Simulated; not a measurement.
Ge (diamond structure), cut as sphere centred on an atom, 59 Ge atoms under an ending of 48 H atoms (Ge59H48), 1.39 nm across, dimers on {100} faces

All values below come from PBE (plane waves to 420 eV, PAW).

k-points: zone centre alone; occupations: Fermi-Dirac, 0.020 eV; spin polarisation not allowed. No spin-orbit coupling.

Levels round the gap, from the highest filled one. The participation number counts the atoms that a level spreads over, the last column its weight on the outer atoms and the ending.

```tsv
level	E (eV)	participation number	weight
filled, level 430	(withheld)	29	0.69
filled, level 431	-0.32	31	0.71
filled, level 432	-0.16	42	0.68
filled, level 433	-0.12	39	0.50
filled, level 434	-0.10	37	0.68
filled, level 435	-0.08	39	0.55
filled, level 436	-0.05	33	0.62
filled, level 437	0.00	25	0.52
empty, level 438	(withheld)	40	0.85
empty, level 439	2.45	42	0.83
empty, level 440	2.54	57	0.79
empty, level 441	2.58	37	0.81
empty, level 442	2.75	60	0.79
empty, level 443	2.79	30	0.47
empty, level 444	2.85	64	0.74
empty, level 445	(withheld)	49	0.64
```

Task: Complete the blanks.

Result: 
- empty, level 438, E (eV): 2.17
- empty, level 445, E (eV): 2.94
- filled, level 430, E (eV): -0.35
